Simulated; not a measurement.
# A computed series for CsCl: point defects

Consider a 14-atom supercell of CsCl in the CsCl type structure (space group Pm-3m, No. 221) at its relaxed geometry.

```
CsCl
1.0
    8.41053    -4.20527     0.00000
    0.00000     8.41053    -4.20527
   -4.20527     0.00000     8.41053
Cs Cl
7 7
Direct
  0.00000   0.00000   0.00000
  0.28571   0.14286   0.57143
  0.14286   0.57143   0.28571
  0.42857   0.71429   0.85714
  0.57143   0.28571   0.14286
  0.85714   0.42857   0.71429
  0.71429   0.85714   0.42857
  0.50000   0.50000   0.50000
  0.78571   0.64286   0.07143
  0.64286   0.07143   0.78571
  0.92857   0.21429   0.35714
  0.07143   0.78571   0.64286
  0.35714   0.92857   0.21429
  0.21429   0.35714   0.92857
```

One neutral defect a cell, atoms relaxed at fixed cell.

Calculations: Kohn–Sham DFT with the PBE functional, run with PAW and 420 eV plane waves, no spin-orbit coupling.

```tsv
case	largest displacement of a host atom from its site in the perfect cell	pressure
perfect supercell	–	0.0 GPa
H on a Cs site, symmetric start	0.42 Å	0.2 GPa
I on a Cl site	0.12 Å	0.9 GPa
Cs interstitial (started 2.35 Å from the nearest host atom)	…	…
Cl on a Cs site (antisite)	2.07 Å	0.8 GPa
Li interstitial (started 2.24 Å from the nearest host atom)	1.26 Å	1.7 GPa
```

### Question
Some entries are withheld; estimate them.

### Answer

- Cs interstitial (started 2.35 Å from the nearest host atom), largest displacement of a host atom from its site in the perfect cell: 1.38 Å
- Cs interstitial (started 2.35 Å from the nearest host atom), pressure: 4.4 GPa

Other magnetic orders, which the real material may have, were not ruled out. In so small a cell the defect repeats every few ångströms: this is an ordered compound, not a dilute defect. A case with no gap was solved on a k-mesh chosen for an insulator, which is coarse for it. Defects with a symmetric start kept the site's symmetry and may sit on a saddle; the others started slightly shaken. Starting moments died away, wholly or in part, for I on a Cl site; another magnetic solution may exist.
